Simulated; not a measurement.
## WSe2: Se → Br

The parent structure is WSe$_{2}$ in the 2H-MoS2 type structure (space group P6_3/mmc, No. 194; a = 3.279 Å, c = 12.786 Å; layered, stacked along the Cartesian z axis).

It is then changed as follows: full substitution Se → Br, then cell and atoms are relaxed.

Computed with an electronic-structure code, PBE-D3(BJ), PAW, cutoff 420 eV, scalar-relativistic without spin-orbit coupling. Settings: 17×17×4 k-points, 0.05 eV Fermi–Dirac smearing, for the changed cell.

The volume per atom grows by 0.77 Å³ (19.84 Å³ → 20.61 Å³) and the density decreases by 0.30 g/cm³ (9.53 g/cm³ → 9.23 g/cm³). The c/a ratio rises by 0.560 to 4.459 and the space group is still P6_3/mmc (No. 194). The band gap becomes zero (base: 0.87 eV).

Final structure:

```
WBr2
1.0
    3.17543     0.00000     0.00000
   -1.58771     2.75000     0.00000
    0.00000     0.00000    14.16008
W Br
2 4
Cartesian
  0.00000   1.83333   3.54002
  1.58771   0.91667  10.62006
  0.00000   1.83333   8.67050
  1.58771   0.91667   1.59046
  1.58771   0.91667   5.48958
  0.00000   1.83333  12.56962
```

Spin-orbit coupling, missing from the scalar runs, can matter with W. Stability against distortions was not tested. As relaxed here, WBr2 is a hypothetical phase, not in the database extracts checked. No Hubbard U is applied, and correlation can decide whether such a compound is a metal. All final runs are without spin polarisation. WBr2 has a high density of states at the Fermi level and may be magnetic at this level.
